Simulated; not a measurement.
A junction of SrTiO3 and SrHfO3 (cubic perovskite type) with the (001) plane, the lattice of KTaO3, plain interfaces has a valence offset of -0.21 eV and a conduction offset of +1.91 eV (SrHfO3 less SrTiO3; cell of 4/4 layers).

Plane-wave PAW runs of the program at 420 eV without spin–orbit coupling: superlattices relaxed at PBE give the line-up of the potential, and HSE06 the edges of the strained bulks, on coarser meshes and at the points of PBE's edges. Conduction edges are the lowest valleys, and lattices are PBE's, which mostly lie over measured ones. Materials are held in the type named, stable or not, and perovskites are cubic and untilted by symmetry.

The pair is picked from cases where an offset moves by 0.05 eV or more; larger jumps than 0.2 eV per 1 % of strain, or 0.6 eV, are left out as doubtful line-ups.

Problem. How do they change on going to the lattice of SrHfO3, all else kept?

Solution. The valence offset stays within 0.05 eV, at -0.23 eV, and the conduction offset moves by +0.12 eV to +2.03 eV.
